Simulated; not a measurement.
# Short convergence ladders for CsH (Pm-3m, 2 atoms in the cell)

```
CELL_PARAMETERS angstrom
      3.79932     0.00000     0.00000
      0.00000     3.79932     0.00000
      0.00000     0.00000     3.79932
ATOMIC_POSITIONS crystal
  Cs 0.00000 0.00000 0.00000
  H  0.50000 0.50000 0.50000
```

Base method: LDA (PW92), default PAW files made with PBE (plane waves).

Base settings: basis.ecutwfc = 30.9 Ry; kpoints.mp_grid.grid = 7 7 7; hamiltonian.xc = lda; hamiltonian.pseudopotentials = {kind: paw} (the program's default PAW files); scf.occupations.method = fixed.

Core times come from one kind of shared machine, to one figure; runs under 30 s give none.

**The force threshold of a relaxation**

On CsH (P4mm, 2 atoms in the cell): one atom moved by 0.15 angstrom.

In this ladder: relax = atoms.

The mesh stays at the base's, so the ladder's end is converged at best in this setting alone.

Only quantities that move along the ladder and can be compared are tabulated.

| relax.f_tol | free energy less the last step's (meV/atom) | largest force left (eV/Å) | relaxation steps |
|---|---|---|---|
| 0.2 eV/Å | 1.83 | 0.0491 | 2 |
| 0.1 eV/Å | 1.83 | 0.0491 | 2 |
| 0.05 eV/Å | 1.83 | 0.0491 | 2 |
| 0.03 eV/Å | 0.00 | 0.0006 | 3 |
| 0.02 eV/Å | 0.01 | 0.0040 | 3 |
| 0.01 eV/Å | 0.01 | 0.0040 | 3 |
| 0.005 eV/Å | 0.00 | 0.0000 | 5 |
| 0.002 eV/Å | 0.00 | 0.0000 | 4 |
| 0.001 eV/Å | 0.00 | 0.0000 | 4 |

Coarsest relax.f_tol that holds the free energy within 0.5 meV/atom of the last step, with all finer ones: 0.03 eV/Å; the step before is off by 1.8 meV/atom.

Coarsest relax.f_tol that holds the largest force left within 0.005 eV/Å of the last step, with all finer ones: 0.03 eV/Å; the step before is off by 0.049 eV/Å.

Two neighbours can agree and both be off: 0.2 eV/Å and 0.1 eV/Å differ by 0.00 meV/atom in the free energy, yet lie about 1.8 meV/atom from the last step.

**The q mesh of the phonons**

In this ladder: kpoints.mp_grid.grid = 12 12 12; phonons.method = dfpt; phonons.dielectric = true; phonons.rigid_motions = translations.

Only quantities that move along the ladder and can be compared are tabulated.

Thermal sums run over frequencies interpolated from this q mesh.

```csv
phonons.qmesh,zero-point energy (meV/atom),vibrational free energy at 300 K (meV/atom),core time / last (rough)
1 1 1,41.12,-42.14,0.07
2 2 2,44.87,-26.52,0.2
3 3 3,44.93,-25.98,0.4
4 4 4,44.91,-25.91,1
```

Coarsest phonons.qmesh that holds the zero-point energy within 1 meV/atom of the last step, with all finer ones: 2 2 2, at about 0.2 of the last step's time; the step before is off by 3.8 meV/atom.

Coarsest phonons.qmesh that holds the vibrational free energy at 300 K within 2 meV/atom of the last step, with all finer ones: 2 2 2, at about 0.2 of the last step's time; the step before is off by 16 meV/atom.

On the base run: the starting cell comes from a database of computed structures (which also holds hypothetical and non-ambient phases and stackings), without a prior relaxation at this level. Its lattice was rescaled by up to half a per cent.

Keys are those of the program.
